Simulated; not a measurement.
Terminations of the (110) surface of 3C silicon carbide, measured from the surface 'H on 3 of 4 dangling bonds, none on a one-bond Si at depth 0.0 Å'. Atoms come from or go to: Cl: ½ Cl2(g), H: ½ H2(g). ΔE is the energy of forming the row's surface from that one (negative: more stable at these reservoirs); the vacuum level's shift is aligned on the shared bottom. No zero-point or thermal terms. These are constructed structures in small cells; real faces may alloy, dewet or reconstruct in larger ones, and not all known structures of the face are among them. Slabs of about 14 Å with all that they carry, Fermi-Dirac smearing of 0.025 eV. Bottom of the slabs: built like the top, H on every dangling bond, free. Relaxed from the named starts with such symmetry as they have, on meshes of like density; energies extrapolated to zero smearing; no spin-orbit coupling, no U. Spin-polarised runs, if any, are marked in brackets, and their order is one that fits the cell; the others ran without spin. Where a second, spin-polarised start was run, the lower counts. A dash marks a value that is undefined for that row (no clear gap, or no work function of a gapped slab) or was not read reliably on its mesh.

Method: PBE (plane waves to 420 eV, PAW).

```tsv
surface	atoms added per 1x1	ΔE per 1x1 (eV)	shift of the vacuum level (eV)
H on 3 of 4 dangling bonds, none on a one-bond Si at depth 0.0 Å [spin, 1.0 μB a cell]	none	0.00	0.00
H on 3 of 4 dangling bonds, none on a one-bond C at depth 0.0 Å [spin, 1.0 μB a cell]	none	0.29	0.24
no caps [spin start, no net moment]	-1.5 H	___	0.90
one Cl, on a one-bond Si at depth 0.0 Å [spin, 1.0 μB a cell]	+0.5 Cl, -1.5 H	___	1.39
```

**Question.** Complete the blanks.

**Answer.** 
- no caps [spin start, no net moment], ΔE per 1x1 (eV): 1.78
- one Cl, on a one-bond Si at depth 0.0 Å [spin, 1.0 μB a cell], ΔE per 1x1 (eV): 0.83
